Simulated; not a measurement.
BeSe under load (space group F-43m), the program with PBEsol with spin-orbit coupling, rigid bands. Condition of this run: hydrostatic pressure 10 GPa (the target of the relaxation). Band gap 2.07 eV, N_c = 1.71e19 cm⁻³ and N_v = 1.92e19 cm⁻³ at 300 K, conductivity masses of 0.329 mₑ (electrons) and 0.506 mₑ (holes). Take k_BT = 0.02585 eV.

### Question
A film of it is 5 nm thick. Estimate the confinement energies in an infinite well.

### Answer
ħ²π²/(2m t²) = 0.376 eV·nm²/(m/mₑ × t²) gives 45.7 meV for electrons and 29.7 meV for holes, so the gap would widen to about 2.15 eV. Finite barriers and nonparabolic bands lower this, and with several valleys or bands the heaviest mass along the normal sets the lowest level, not this average.

### Question
Find the intrinsic carrier density and the intrinsic Fermi level.

### Answer
n_i = √(N_c N_v) exp(−E_g/2k_BT) = 1.81e19 × exp(−40.04) = 7.4e1 cm⁻³. The level lies (k_BT/2) ln(N_v/N_c) = 1 meV from mid-gap (positive towards the conduction band). Each 0.1 eV added to the gap lowers n_i by a factor of 6.9.

### Question
What built-in voltage has an abrupt junction with N_A = 1e16 and N_D = 1e17 cm⁻³, all dopants ionised?

### Answer
V_bi = E_g/e − (k_BT/e) ln(N_c N_v/(N_A N_D)) = 2.07 − 0.02585 × 12.70 = 1.74 V, for the computed gap.

Rigid bands with the computed gap; masses take one relaxation time for all states.
